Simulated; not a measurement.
**HgO (model structure, started from the h-BN type, P6₃/mmc, No. 194, 4 atoms in the cell): formation enthalpy by level of theory**

No measured value is used here.

```csv
level (code),value (eV/atom)
PBE,-0.163
PBEsol,-0.230
PBE-D3(BJ),-0.203
```

Density-functional levels without +SOC have no spin–orbit coupling, which shifts binding energies of heavy elements. PBE, PBEsol, PBE-D3(BJ): an element's reference phase differs from the standard state of thermochemical tables. Each level is taken at its own relaxed cell. The program's density-functional and Hartree–Fock values are scalar-relativistic unless marked +SOC, with PAW data made under PBE.

A model structure was made by putting elements into a prototype or built by hand; it is no filed structure, need not be a known phase, and can be a saddle point held by its symmetry.

The program is a first-principles code.
